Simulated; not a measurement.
The reference is LiBH4 (space group P6_3mc, No. 186; a = 4.186 Å, c = 7.230 Å; relaxed at the level below from a computed database's cell with c = 6.710 Å, the Li atoms shifting strongly along c against B; a static hexagonal structure, not the orthorhombic low-temperature phase, its experimental status unchecked). Axes: x lies along a and z along c of the hexagonal cell.

Level of theory: r2SCAN, PAW, 500 eV (no SOC).

It is then changed as follows: compressive biaxial strain of 4.89 % in the plane normal to [001], as in epitaxy on a mismatched substrate; the out-of-plane cell vector and the atoms relax.

Q: Estimate the effect on the in-plane stress and out-of-plane strain.

A: The mean in-plane stress (compression positive) is +3.6 GPa; the out-of-plane strain amounts to +3.10 %.

No phonon test of stability was made.
